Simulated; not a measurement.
**By hand: energy change on adding 2 O to slab B from O2 (gas)**

This concerns the energy change on adding 2 O to slab B from O2 (gas). Reaction: cell B + O2 (gas) → cell A. Negative: the products are lower in energy.

A: a slab of Al (fcc, Fm-3m) cut along (111), 82 atoms, hexagonal cell of 11.27 Å (109.9 Å²), symmetry P3m1 within 0.02 Å, 10.3 Å thick under 18 Å of vacuum, in-plane vectors held at the crystal's; planes from bottom to top: Al16 × 3 | O | Al16 × 2 | O; added, foreign or displaced atoms, above the top plane and within the planes: O bound to 4 Al at 1.88 Å; O bound to 3 Al at 1.86 Å; against B it holds 2 O more, on a cell with 16 atoms a plane. Spin state of A with PBE: run without spin.

B: a slab of Al (fcc, Fm-3m) cut along (111), 80 atoms, hexagonal cell of 11.27 Å (109.9 Å²), symmetry P-3m1 within 0.02 Å, 9.3 Å thick under 16 Å of vacuum, in-plane vectors held at the crystal's; planes from bottom to top: Al16 × 5; all atoms within 0.5 Å of the crystal's sites, so no reconstruction; spin state with PBE: run without spin.

Method: PAW, neutral cells at 0 K with nuclei at rest, on structures from PBE+D3(BJ). The program runs with its default PAW set. Other levels take these structures. The lattices are those relaxed with PBE+D3(BJ), so at other levels the solids can be strained, which adds to the spread. Larger cells are relaxed from a start prepared with the learned potential CHGNet, on a coarser mesh till forces fall under 0.03 eV/Å, which some starts already meet. Cell A has symmetry P3m1 within 0.02 Å and got no random move, so less symmetric positions, which may lie lower, weren't tried.

Total energies of the cells in eV, at zero smearing width. They compare only within one column; the weights balance every element.

```
cell                      atoms  weight    PBE+D3(BJ)        PBEsol
------------------------  -----  ------  ------------  ------------
A: Al(111) slab with 2 O     82      +1  -44148.53012  -43074.87214
B: Al(111) slab              80      −1  -43011.02702  -41950.58949
O2 (gas)                      2      −1   -1129.94420   -1116.56354
```

PBE+D3(BJ): (-44148.53012) − (-43011.02702) − (-1129.94420) = -7.559 eV.

PBEsol: (-43074.87214) − (-41950.58949) − (-1116.56354) = -7.719 eV.

What follows from the PBE+D3(BJ) value: Per mole of the reaction as written, -7.559 eV × 96.485 = -729.3 kJ.
